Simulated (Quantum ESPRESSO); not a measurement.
# Worked example: self-consistent single point of Al₂Pd (Fm-3m, 3 atoms in the cell) in Quantum ESPRESSO

Method of the run: PBEsol, PseudoDojo standard norm-conserving (PBESOL) pseudopotentials (plane waves; Quantum ESPRESSO).

The input file:

```fortran
&control
  calculation = 'scf',
  outdir = './work',
  pseudo_dir = './',
  tprnfor = .true.,
  tstress = .true.,
/
&system
  ibrav = 2,
  A = 5.89907000,
  nat = 3,
  ntyp = 2,
  ecutwfc = 85,
  occupations = 'smearing',
  smearing = 'gauss',
  degauss = 0.0099958,
/
&electrons
  conv_thr = 1.0d-10,
  mixing_beta = 0.4,
/
ATOMIC_SPECIES
Al    26.9815  Al.upf
Pd   106.4200  Pd.upf
ATOMIC_POSITIONS crystal
Al    0.25000000    0.25000000    0.25000000
Al    0.75000000    0.75000000    0.75000000
Pd    0.00000000    0.00000000    0.00000000
K_POINTS automatic
7 7 7  0 0 0
```

Output, abridged:

```
     G-vector sticks info
     --------------------
     sticks:   dense  smooth     PW     G-vecs:    dense   smooth      PW
     Sum        1459    1459    421                36661    36661    5769

     bravais-lattice index     =            2
     lattice parameter (alat)  =      11.1476  a.u.
     unit-cell volume          =     346.3277 (a.u.)^3
     number of atoms/cell      =            3
     number of atomic types    =            2
     number of electrons       =        24.00
     number of Kohn-Sham states=           16
     kinetic-energy cutoff     =      85.0000  Ry
     charge density cutoff     =     340.0000  Ry
     scf convergence threshold =      1.0E-10
     mixing beta               =       0.4000
     number of iterations used =            8  plain     mixing
     Exchange-correlation= PBESOL
                           (   1   4  10   8   0   0   0)

     crystal axes: (cart. coord. in units of alat)
               a(1) = (  -0.500000   0.000000   0.500000 )
               a(2) = (   0.000000   0.500000   0.500000 )
               a(3) = (  -0.500000   0.500000   0.000000 )

     reciprocal axes: (cart. coord. in units 2 pi/alat)
               b(1) = ( -1.000000 -1.000000  1.000000 )
               b(2) = (  1.000000  1.000000  1.000000 )
               b(3) = ( -1.000000  1.000000 -1.000000 )

     ./Al.upf
     Pseudo is Norm-conserving + core correction, Zval =  3.0
     Using radial grid of 1876 points,  6 beta functions with:

     ./Pd.upf
     Pseudo is Norm-conserving + core correction, Zval = 18.0
     Using radial grid of 1238 points,  6 beta functions with:

     atomic species   valence    mass     pseudopotential
     Al                3.00    26.98150     Al( 1.00)
     Pd               18.00   106.42000     Pd( 1.00)

     48 Sym. Ops., with inversion, found

   Cartesian axes

     site n.     atom                  positions (alat units)
         1        Al     tau(   1) = (  -0.2500000   0.2500000   0.2500000  )
         2        Al     tau(   2) = (  -0.7500000   0.7500000   0.7500000  )
         3        Pd     tau(   3) = (   0.0000000   0.0000000   0.0000000  )

     number of k points=    20  Gaussian smearing, width (Ry)=  0.0100
                       cart. coord. in units 2pi/alat
        k(    1) = (   0.0000000   0.0000000   0.0000000), wk =   0.0058309
        k(    2) = (  -0.1428571   0.1428571  -0.1428571), wk =   0.0466472
        k(    3) = (  -0.2857143   0.2857143  -0.2857143), wk =   0.0466472
   [... 17 lines left out ...]

     Dense  grid:    36661 G-vectors     FFT dimensions: (  48,  48,  48)

     Initial potential from superposition of free atoms

     starting charge      23.9952, renormalised to      24.0000

     Self-consistent Calculation

     iteration #  1     ecut=    85.00 Ry     beta= 0.40
     Davidson diagonalization with overlap
     ethr =  1.00E-02,  avg # of iterations =  4.7

     total energy              =    -278.63152194 Ry
     estimated scf accuracy    <       1.27076474 Ry

     iteration #  2     ecut=    85.00 Ry     beta= 0.40
     Davidson diagonalization with overlap
     ethr =  5.29E-03,  avg # of iterations =  2.1

     total energy              =    -279.05726774 Ry
     estimated scf accuracy    <       0.70538746 Ry

     iteration #  3     ecut=    85.00 Ry     beta= 0.40
     Davidson diagonalization with overlap
     ethr =  2.94E-03,  avg # of iterations =  2.1

     total energy              =    -279.12437123 Ry
     estimated scf accuracy    <       0.02694352 Ry

   [... 9 blocks of this kind left out ...]

     iteration # 13     ecut=    85.00 Ry     beta= 0.40
     Davidson diagonalization with overlap
     ethr =  1.70E-11,  avg # of iterations =  1.9

     total energy              =    -279.13683261 Ry
     estimated scf accuracy    <          8.3E-10 Ry

     iteration # 14     ecut=    85.00 Ry     beta= 0.40
     Davidson diagonalization with overlap
     ethr =  3.48E-12,  avg # of iterations =  2.0

     End of self-consistent calculation

          k = 0.0000 0.0000 0.0000 (  4621 PWs)   bands (ev):

   -74.8655 -40.6337 -40.6337 -40.6337   0.8102   5.5527   5.5527   5.5527
     6.6717   6.6717  13.5964  14.4089  14.4089  14.9362  14.9365  14.9365

          k =-0.1429 0.1429-0.1429 (  4603 PWs)   bands (ev):

   -74.8655 -40.6341 -40.6338 -40.6338   1.0806   5.4130   5.6281   5.6281
     6.6513   6.6513  11.6370  13.4645  13.4645  13.9763  15.8975  15.8976

   [... 18 blocks of this kind left out ...]

     the Fermi energy is    10.3275 ev

!    total energy              =    -279.13683261 Ry
     estimated scf accuracy    <          4.8E-11 Ry
     smearing contrib. (-TS)   =      -0.00177822 Ry
     internal energy E=F+TS    =    -279.13505439 Ry

     The total energy is F=E-TS. E is the sum of the following terms:
     one-electron contribution =    -169.49492594 Ry
     hartree contribution      =      93.65157000 Ry
     xc contribution           =     -45.33375460 Ry
     ewald contribution        =    -157.95794385 Ry

     convergence has been achieved in  14 iterations

     Forces acting on atoms (cartesian axes, Ry/au):

     atom    1 type  1   force =     0.00000000    0.00000000    0.00000000
   [... zero for the other atoms too ...]

     Total force =     0.000000     Total SCF correction =     0.000000

          total   stress  (Ry/bohr**3)                   (kbar)     P=       -6.48
  -0.00004402  -0.00000000  -0.00000000           -6.48       -0.00       -0.00
  -0.00000000  -0.00004402   0.00000000           -0.00       -6.48        0.00
  -0.00000000   0.00000000  -0.00004402           -0.00        0.00       -6.48

   JOB DONE.
```

The run converged in 14 iterations.

The starting cell comes from a database of computed structures (which also holds hypothetical and non-ambient phases and stackings), without a prior relaxation at this level. Spin polarisation is off.
